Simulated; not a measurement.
Structure of liquid or glassy (it is in mid-quench) Si64 (periodic cell): The frame is taken from the quench, at a set temperature of 1377 K (mean kinetic temperature of the ramp that ends there 1516 K), run with the CHGNet potential and a short-range wall. The volume is set by the preparation, not predicted. It is a model cell: composition and starting density were chosen by hand, and all elements were melted together. Levels lie close to the Fermi energy in this frame, and no moments were tried. The stretch lasted under a few ps.

```xyz
64
Lattice="11.1262 0.0000 0.0000 0.0000 11.1262 0.0000 0.0000 0.0000 11.1262" Properties=species:S:1:pos:R:3 pbc="T T T"
Si     4.9525     4.6404     7.3564
Si     6.6145     3.5552     2.3372
Si    10.2836     4.6649     3.7324
Si     3.9719     1.2507     0.5661
Si     6.4218     1.2537     3.7890
Si     5.6905     4.8112     9.6890
Si     5.3816     1.0970     8.9010
Si     0.4200     2.2495     3.2836
Si     3.0020     5.4202     3.8192
Si     7.8936     4.9149     3.4245
Si     2.0423     1.1128     7.7493
Si    10.4933     0.3713     2.7058
Si     2.7439     8.6023     8.4441
Si    10.0638     4.7502    10.5799
Si     6.8318     5.9195     7.2704
Si     2.8776     9.8566     6.3080
Si     8.5199     8.8043     1.0021
Si     0.0956     9.8892     4.5468
Si     9.6873     0.5461     7.7302
Si     2.8765     9.2519     1.6957
Si     9.5653     0.6091    10.1980
Si    10.2242     7.2471     8.4860
Si     7.7128     4.0272    11.0211
Si    10.7593     8.2097     1.5481
Si     4.8072     9.5124     9.1612
Si     1.8601     1.2972    10.0686
Si     1.3097     3.9777     9.8792
Si     9.7489     6.0421     6.3038
Si    10.7055     9.5473    10.2220
Si     2.9250     1.6972     2.5318
Si     1.5089     3.7297     1.3833
Si     0.3566    10.3937     6.9977
Si     6.7646     3.1778     8.1790
Si     4.8197     7.4572     6.9708
Si     4.4378     0.8188     6.8096
Si     4.8487     4.6139     0.9196
Si     4.7499     7.0190     9.3584
Si    11.0405     2.2543     0.0119
Si     6.4722     1.5536     0.5695
Si     8.1326     4.0169     5.7147
Si     6.0118     9.8112     7.1803
Si     2.4953     4.3226     5.9160
Si     8.4054     7.7767     3.3465
Si     4.8869     8.5528     2.6555
Si     3.7509     7.5750     4.6593
Si     4.8442    10.8401     2.9205
Si     2.3979     2.0026     4.9544
Si     8.1383     9.9823     6.3871
Si     0.6162     5.9779     5.0252
Si     3.1216    10.3829    10.7191
Si     3.1965     3.3112     8.3300
Si     8.9407     6.1726     1.0030
Si     8.6536    10.8164     4.3119
Si     8.6529     4.9862     8.9147
Si     4.4090     3.4273     2.9206
Si     9.6511     8.1905     5.1891
Si     7.7182    11.1207     8.6984
Si     6.3297     6.6636     3.8951
Si     1.1540     6.0072     2.7214
Si     2.3058    10.6873     3.5557
Si     7.4494     1.2044     5.9535
Si     8.3591     0.0853     1.4124
Si     8.8236     8.7888     9.1451
Si     5.7000     6.8135     1.2927
```

Level of theory: PBE, scalar-relativistic without spin-orbit coupling (plane waves to 420 eV, PAW). Sampling: one k-point at (1/4, 1/4, 1/4); Fermi-Dirac width 0.1 eV; no spin polarisation. One k-point is coarse where levels lie close to the Fermi energy, as here: forces can move by some tenths of an eV/Å on a denser mesh.

Problem. What static pressure (without the ions' kinetic part) does the frame have on this sampling and cutoff?

Solution. -2.68 GPa

Problem. What forces act on the atoms?

Solution. 
| atom | Fx | Fy | Fz |
|---|---|---|---|
| Si1 | -1.38 | -0.72 | -0.52 |
| Si2 | -0.58 | -2.47 | -1.62 |
| Si3 | 0.02 | -1.79 | -0.45 |
| Si4 | 0.82 | -0.02 | -0.79 |
| Si5 | 0.44 | 0.17 | -0.53 |
| Si6 | -0.15 | 0.17 | 0.79 |
| Si7 | 0.99 | 0.18 | 0.99 |
| Si8 | 0.55 | 2.23 | 0.86 |
| Si9 | 2.06 | -0.71 | 0.78 |
| Si10 | 1.79 | 1.64 | 1.42 |
| Si11 | 0.22 | -0.13 | -1.11 |
| Si12 | -0.66 | -1.46 | -0.44 |
| Si13 | -0.27 | -0.47 | 0.00 |
| Si14 | 2.15 | -0.65 | 0.57 |
| Si15 | 1.12 | 0.64 | -0.37 |
| Si16 | 0.01 | -0.06 | -0.11 |
| Si17 | -0.27 | -0.16 | -0.26 |
| Si18 | 0.12 | 0.35 | 0.22 |
| Si19 | 0.43 | 1.12 | -0.82 |
| Si20 | -0.81 | 0.16 | -0.25 |
| Si21 | 0.09 | -0.44 | 0.52 |
| Si22 | 0.83 | -1.62 | -0.38 |
| Si23 | -0.54 | -0.27 | 0.24 |
| Si24 | 0.40 | 0.00 | -0.24 |
| Si25 | 0.06 | 0.20 | 1.15 |
| Si26 | 0.35 | 0.05 | 0.63 |
| Si27 | -0.21 | -0.09 | 0.76 |
| Si28 | -0.52 | -0.21 | 0.30 |
| Si29 | 0.70 | 0.05 | 0.96 |
| Si30 | -0.93 | 0.23 | 0.45 |
| Si31 | -0.24 | -0.11 | 0.19 |
| Si32 | 1.08 | -0.25 | -0.52 |
| Si33 | 0.50 | -0.69 | -0.25 |
| Si34 | 0.41 | 0.30 | -0.68 |
| Si35 | -0.66 | -0.61 | -1.09 |
| Si36 | -0.01 | 0.29 | -0.90 |
| Si37 | -0.14 | 0.52 | 0.13 |
| Si38 | 0.22 | 0.37 | -0.20 |
| Si39 | 0.35 | 0.41 | 0.37 |
| Si40 | -0.03 | 0.51 | 0.35 |
| Si41 | -1.11 | -0.17 | -0.38 |
| Si42 | -0.04 | -0.18 | 0.05 |
| Si43 | -0.81 | -0.01 | -1.02 |
| Si44 | -0.18 | -0.58 | 0.53 |
| Si45 | 0.79 | 0.18 | 0.21 |
| Si46 | -0.49 | 0.44 | -0.09 |
| Si47 | -0.69 | 0.13 | 0.27 |
| Si48 | 1.04 | -1.17 | 0.64 |
| Si49 | 0.68 | -0.07 | 1.07 |
| Si50 | -0.11 | -0.57 | -0.10 |
| Si51 | -0.87 | -0.14 | -0.11 |
| Si52 | -0.18 | 0.48 | 0.69 |
| Si53 | -0.06 | 0.71 | -1.44 |
| Si54 | -1.40 | 0.40 | -2.07 |
| Si55 | -1.21 | 0.85 | 1.06 |
| Si56 | 0.26 | 0.30 | 0.74 |
| Si57 | -1.62 | -0.69 | 0.94 |
| Si58 | -0.36 | 0.44 | -0.48 |
| Si59 | -1.33 | 0.37 | -1.62 |
| Si60 | 0.35 | -0.14 | 0.39 |
| Si61 | 0.21 | 1.37 | 0.20 |
| Si62 | -0.02 | 0.16 | -0.27 |
| Si63 | -2.11 | 1.21 | 0.45 |
| Si64 | 0.93 | 0.03 | 0.16 |
(forces in eV/Å)
